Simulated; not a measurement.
PBE against r2SCAN: Mg2Si, pressure 2.1 GPa

The parent structure is Mg$_{2}$Si (space group Fm-3m, No. 225; a = 6.365 Å).

(Cell as relaxed with PBE.)

Levels (PAW): PBE (420 eV, no SOC); r2SCAN (500 eV, no SOC).

Each level relaxes its own structure.

| base | PBE | r2SCAN |
|---|---|---|
| volume per atom | 21.49 Å³ | 21.22 Å³ |
| lattice parameter a | 6.365 Å | 6.338 Å |
| band gap | 0.22 eV | 0.45 eV |

The change: cell and atoms relaxed at a pressure of 2.1 GPa.

```json
[
 {"quantity": "mean gap deformation potential ΔEg/Δln V", "PBE": "+1.2 eV", "r2SCAN": "+1.1 eV"},
 {"quantity": "volume per atom", "PBE": "20.73 Å³", "r2SCAN": "20.52 Å³"},
 {"quantity": "valley order (the lowest conduction-band minima on the path, energy above the VBM, named in the base's zone)", "PBE": "X along ⟨100⟩ 0.17 eV; L along ⟨111⟩ 1.38 eV", "r2SCAN": "X along ⟨100⟩ 0.41 eV; L along ⟨111⟩ 1.89 eV"},
 {"quantity": "smallest direct gap", "PBE": "2.05 eV", "r2SCAN": "2.49 eV"}
]
```

PBE's volume per atom lies 0.21 Å³ above r2SCAN's (1.0 %); both order the valleys alike; PBE's smallest direct gap lies 0.434 eV below r2SCAN's. Neither level is exact; r2SCAN is the comparison here, not a measurement.

Load acts through the strain it causes; cell and atoms are relaxed under it. No phonon test of stability was made. The zero or small gap of Mg2Si can change with the level of theory.
